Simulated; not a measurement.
Defect: Cu vacancy in Al2Cu (I4/mcm), neutral cell. Computed with PBE, PAW (plane waves to 420 eV).

Settings: 48 host sites, the relaxed PBE lattice, a 2×3×2 k-point mesh shifted by half a step, smearing 0.10 eV, spin-restricted, no image-charge correction. Static, classical nuclei. Forms of the defect that were not tried may lie lower.

Barriers: single points on a 3×5×3 k-point mesh shifted by half a step at the bands' geometries.

The step: one Al neighbour of the other sublattice jumps into the vacancy and becomes an antisite. Atoms about the jump, Cartesian Å from the middle of the jump, before and after:

```tsv
atom	x0	y0	z0	x1	y1	z1
Al1	-0.87	-0.42	-0.55	0.87	0.42	0.55
Cu2	1.13	0.55	-1.73	1.19	0.61	-1.80
Al3	0.20	-1.47	1.84	0.16	-1.73	1.98
Al4	-0.88	1.51	1.85	-1.08	1.53	1.98
Cu5	1.13	0.54	3.03	1.10	0.52	3.02
Al6	2.07	-1.46	-0.55	2.16	-1.55	-0.69
Al7	0.19	2.55	-0.55	0.14	2.74	-0.59
Al8	3.14	-0.43	1.85	3.22	-0.43	1.84
Al9	2.07	2.54	1.85	2.16	2.55	1.83
```

**Question.** Give the saddle-point geometry and the barrier.

**Answer.** 
| atom | x | y | z |
|---|---|---|---|
| Al1 | 0.39 | 0.15 | 0.40 |
| Cu2 | 1.19 | 0.62 | -1.80 |
| Al3 | 0.22 | -1.82 | 2.10 |
| Al4 | -1.08 | 1.61 | 2.02 |
| Cu5 | 1.05 | 0.49 | 2.94 |
| Al6 | 2.19 | -1.52 | -0.72 |
| Al7 | 0.19 | 2.72 | -0.55 |
| Al8 | 3.13 | -0.44 | 1.77 |
| Al9 | 2.16 | 2.43 | 1.75 |
It lies 0.79 eV above the start and 0.066 eV above the end. The saddle point's order was not checked.
